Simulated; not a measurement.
Energy of a hypothetical NiAs-like GaP (space group No. 63) less that of zinc-blende GaP, by level of theory

The hypothetical cell was set up in the MnP type and relaxed to a slightly distorted NiAs type. It is not the distorted rock-salt Cmcm phase known for GaP under pressure.

No measured value is used here.

```tsv
level (code)	value (meV/atom)
PBE	447
PBEsol	382
PBE-D3(BJ)	380
```

Each level is taken at its own relaxed cell. The program's density-functional and Hartree–Fock values are scalar-relativistic unless marked +SOC, with PAW data made under PBE.

The program is a quantum-chemistry and plane-wave code.
